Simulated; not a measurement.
SnS2 (P-3m1), r2SCAN+D4 with spin-orbit coupling, rigid bands run with an electronic-structure code: N_c = 6.65e19 cm⁻³ at 300 K and an electron conductivity mass of 0.378 mₑ along x (a = (3.66, 0.00, 0.00) Å; b = (-1.83, 3.17, 0.00) Å; c = (0.00, 0.00, 6.01) Å).

Task: For 1e17 electrons per cm³ at 300 K, place the Fermi level, estimate the Seebeck coefficient of a parabolic band with constant τ, and give mobility and conductivity for τ = 50 fs.

Result: The level lies k_BT ln(N_c/n) = 0.168 eV below the conduction-band minimum. S ≈ −(k_B/e)[ln(N_c/n) + 5/2] = -776 μV/K, against -767 μV/K from the full bands (mean over directions). μ = eτ/m = 233 cm²/(V·s) and σ = neμ = 3.73 S/cm. τ is assumed, not computed.

Band transport and this doping are assumed; polarons and phonon drag are left out. Geometry: cell and atoms relaxed with r2SCAN+D4.
